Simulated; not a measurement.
InPd: response to strain

The reference is InPd in the CsCl type structure (space group Pm-3m, No. 221; a = 3.3063 Å; relaxed with 0.1 eV smearing). Axes: x, y, z lie along the cube axes.

Strains are applied to the cell and any free atomic positions relax; under biaxial strain the out-of-plane vector relaxes too.

Levels (PAW): PBE (420 eV, no spin-orbit coupling); PBEsol (420 eV, no SOC).

The base cell above is that of PBE; each level relaxes its own structures.

Notes on the quantities. pressure: mean of the normal stresses, compression positive.

```tsv
case	pressure, PBE	pressure, PBEsol
biaxial strain +4.15 %, plane normal [001], relaxed out of plane	-2.3 GPa	-2.7 GPa
isotropic strain +2.12 %	-5.8 GPa	-7.1 GPa
uniaxial strain ε_zz = −4.76 %	6.2 GPa	7.6 GPa
tensor shear ε_xz = +1.11 %	0.1 GPa	0.1 GPa
tensor shear ε_xy = −1.33 %	0.1 GPa	0.1 GPa
strain tensor (xx, yy, zz, yz, xz, xy) = (−2.36, −2.27, +2.23, +1.51, +0.47, +0.09) %	3.1 GPa	3.8 GPa
```

The two levels differ by at most about 1.4 GPa. They put the cases in the same order.

Whether these cells are dynamically stable was not tested. All final runs are without spin polarisation.
